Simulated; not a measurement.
The reference is Ca in the fcc (Cu type) structure (space group Fm-3m, No. 225; a = 5.527 Å; relaxed with 0.1 eV smearing). Axes: x, y, z lie along the cube axes.

Method: PBE, scalar-relativistic without spin-orbit coupling.

Before the change:

The volume per atom is 42.20 Å³.

Modification: compressive biaxial strain of 2.50 % in the plane normal to [111], as in epitaxy on a mismatched substrate; the out-of-plane cell vector and the atoms relax.

### Question
What happens to the volume per atom?

### Answer
The volume per atom decreases by 1.75 Å³ (42.20 Å³ → 40.45 Å³).

### Question
Estimate the effect on the in-plane stress.

### Answer
The mean in-plane stress (compression positive) is +1.2 GPa.

### Question
What does the calculation give for the energy relative to the base after the change?

### Answer
The energy rises by 7.6 meV/atom.

Stability against distortions was not tested.
